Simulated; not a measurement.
Adsorption energy and surface dipole of F on the (100) surface of silicon (p(2x2) alternately buckled dimers; a constructed slab, bottom: monofluoride dimers), one in a cell of 60 Å², started at the site 'top Si #2', worked from the runs' numbers; total energies count from the potentials' own zero.

Method: r2SCAN, at the PBE geometry (plane waves to 500 eV, PAW).

Slab: 37 atoms, 11.1 Å thick at the start with caps and adatoms under the adsorbate (thin: gaps and levels are the slab's own); k 3x3x1, smearing 0.01 eV, dipole-corrected; single point; on the structure that PBE left under its start's symmetry; spin-polarised, ending with about 1.0 μB a cell; orders that need a larger cell were not tried, no spin-orbit, no U, no dispersion correction. The program's check for a lower electronic state was not made. At the end it is bonded to Si. In PBE it is, or lies within 0.03 eV of, the lowest of the starts that converged; the order may differ at this level.

```csv
quantity,value
slab with the adsorbate,-24497.324 eV
"clean slab, same cell and mesh",-23685.735 eV
"reference, ½ F2(g)",-806.853 eV
area of the cell,59.84 Å²
change of the step from the bottom to the top vacuum level,0.303 eV
```

Question: What is the adsorption energy against this reference?

Answer: E(slab + adsorbate) − E(slab) − E(reference) = -4.74 eV, so in this state the adsorbate is more stable than in the reference, at a coverage of 1.67 a nm².

Question: What dipole does adsorption add to the slab along the outward normal (Helmholtz relation, ε₀ = 0.005526 e/(V·Å))?

Answer: p = −ε₀·A·ΔV = -0.100 e·Å = -0.48 D; its negative end points to the vacuum, which raises the vacuum level.
